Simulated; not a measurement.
## MgSe: band gap against strain

MgSe (rock salt, Fm-3m, 20.888 Å³/atom at rest) under an equal strain ε in the (111) plane with the normal axis free, as in a coherent film. PBE in a plane-wave DFT program (PAW, default set), 420 eV, 10×10×10 Γ-centred mesh, Fermi-Dirac smearing 0.05 eV; ions are relaxed within the symmetry of each cell. Gaps are the smallest over the k-mesh and a band path, without spin-orbit coupling; in all rows the valence edge lies at Γ and the conduction edge at about 1.1 Å⁻¹ from Γ.

Here s stands for strain and Eg for gap.

| strain (%) | gap (eV) |
|---|---|
| 0.00 | 1.77 |
| 0.42 | 1.72 |
| 0.83 | 1.67 |
| 1.25 | 1.62 |
| 2.50 | ? |

Problem. Using a straight line, estimate the missing Eg at s = 2.50 from the other rows, showing the fit.

Solution. Means: s 0.62500, Eg 1.695. About the means, the sum of products is -0.10400 and the sum of squares of s is 0.86530; the slope is their ratio. Least squares gives Eg = 1.770 - 0.1202·s. Residuals (row less fit): 0.000, 0.000, 0.000, 0.000; standard error 0.000 (degrees of freedom: 2). Over these rows the gap moves by -12 ± 0.3 eV per unit strain. At the withheld row, Eg = 1.770 - 0.1202 × 2.50 = 1.470 eV. The calculation gives 1.48 eV, 0.010 eV above the prediction (3.4 % of the range of Eg in the table). The row lies outside the fitted rows, so this is an extrapolation. The fitted rows scatter only by rounding.

Spin-orbit coupling is left out, which can shift this property for MgSe. Rows are the converged runs of the series near zero and its far end; series whose fitted rows scatter by over a few per cent of the range, as at a crossing or softening among them, aren't shown in this form. Most that stay on the fit to the last digits aren't either.
